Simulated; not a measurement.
Start from TlInTe2 (space group I4/mcm, No. 140; a = 8.4029 Å, c = 7.1326 Å).

Perturbation: a negative pressure, −1 GPa.

Levels (PAW): PBEsol (420 eV, no spin-orbit coupling); PBEsol+SOC (420 eV, with spin-orbit coupling).

The geometry is relaxed with PBEsol.

PBEsol gap character: indirect, M → k = (0.167, 0.167, 1/3) in the run's primitive reciprocal basis
PBEsol hole mass: 1.7 mₑ along c, 0.26 mₑ across (at M)
PBEsol width of the top valence band: 1.04 eV
PBEsol lowest conduction level above the VBM at special points: Z 0.50 eV; Z₀ 0.50 eV; M 0.56 eV; X 1.19 eV

**Question.** What does PBEsol+SOC give at this geometry for the gap character, hole mass, width of the top valence band and lowest conduction level above the VBM at special points?

**Answer.** The gap character becomes indirect, M → Z (PBEsol: indirect, M → k = (0.167, 0.167, 1/3) in the run's primitive reciprocal basis); the hole mass goes from 1.7 mₑ along c, 0.26 mₑ across (at M) to 2.3 mₑ along c, 0.27 mₑ across (at M); the width of the top valence band decreases by 0.08 eV to 0.96 eV; the lowest conduction level above the VBM at special points becomes Z 0.33 eV; Z₀ 0.33 eV; M 0.36 eV; X 1.05 eV (PBEsol: Z 0.50 eV; Z₀ 0.50 eV; M 0.56 eV; X 1.19 eV).

Single points use the geometry relaxed with PBEsol. The spin-orbit shifts are approximate. Spin-orbit coupling, missing from the scalar runs, can matter with Te and Tl. Load acts through the strain it causes; cell and atoms are relaxed under it. Effective masses come from finite differences of ±0.01 Å⁻¹. Whether these cells are dynamically stable was not tested. The zero or small gap of TlInTe2 can change with the level of theory.
